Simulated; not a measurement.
1T (CdI2-type) MgBr2 was calculated with r²SCAN-D4 (plane waves, PAW).

Settings: plane-wave cutoff 500 eV, 12×12×6 k mesh (along the axes of the cell as run), gaussian smearing 0.02 eV, scalar-relativistic PAW data made under PBE.

Cell (relaxed at this level):

```
CELL_PARAMETERS angstrom
      3.83565     0.00000     0.00000
     -1.91783     3.32177     0.00000
      0.00000     0.00000     6.34044
ATOMIC_POSITIONS crystal
  Mg 0.00000 0.00000 0.00000
  Br 0.33333 0.66667 0.23616
  Br 0.66667 0.33333 0.76384
```

Q: Give the computed band gap.

A: 
* **band gap**: 5.22 eV (on the SCF k mesh)

Spin–orbit coupling is not included.

Static lattice: no zero-point or thermal effects.
